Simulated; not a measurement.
## By hand: energy of configuration A over configuration B

This concerns the energy of configuration A over configuration B. The value is E(A) − E(B).

A: a supercell of 64 sites of Al (fcc, Fm-3m) with one empty Al site amid 11 Al and the Cr; Cr on an Al site (11 Al at 2.73–2.81 Å); the closest two of these centres are 3.0 Å apart; spin state with PBE: net moment 2.4 μB a cell.

B: a supercell of 64 sites of Al (fcc, Fm-3m) with one empty Al site amid 12 Al; Cr on an Al site (12 Al at 2.77–2.83 Å); the closest two of these centres are 4.0 Å apart; spin state with PBE: net moment 2.0 μB a cell.

Setting: static, neutral cells (PAW) whose structures rest at the PBE level. The program runs with its default PAW set. Other levels take these structures. The lattices are those relaxed with PBE, so at other levels the solids can be strained, which adds to the spread. Larger cells are relaxed from a start prepared with the learned potential CHGNet, on a coarser mesh till forces fall under 0.03 eV/Å, which some starts already meet. A dispersion term (D3(BJ), or D4 for r2SCAN) was computed beside these levels and is taken off wherever the name lacks it. The PAW files were made for PBE and serve at the other functionals too. Space groups of crystals are read within 0.01 Å. No search over spin orders was made beyond those shown. Cell A has symmetry Imm2 within 0.02 Å and got no random move, so less symmetric positions, which may lie lower, weren't tried. Cell B has symmetry I4mm within 0.02 Å and got no random move, so less symmetric positions, which may lie lower, weren't tried. The state moves with the level: A has a net moment of 1.9 μB with LDA and 2.4 μB with PBE; B has a net moment of 1.4 μB with LDA and 2.0 μB with PBE.

Total energies of the cells in eV, at zero smearing width. They compare only within one column; the weights balance every element.

```tsv
cell	atoms	weight	PBE	LDA
A: Al:Cr_Al + V_Al	63	+1	-36702.46307	-35120.01473
B: Al:Cr_Al + V_Al	63	−1	-36702.67895	-35120.26137
```

PBE: (-36702.46307) − (-36702.67895) = 0.216 eV.

LDA: (-35120.01473) − (-35120.26137) = 0.247 eV.

What follows from the PBE value: For one placement of each kind and with no entropy terms (A has twice as many equivalent placements as B, which doubles the ratio of total populations), the ratio of A to B in equilibrium is exp(−ΔE/k_BT) with ΔE = 0.216 eV: 2.4×10^-4 at 300 K. At 1000 K the formula would give 0.082, but aluminium has melted by then, so that figure is only formal.
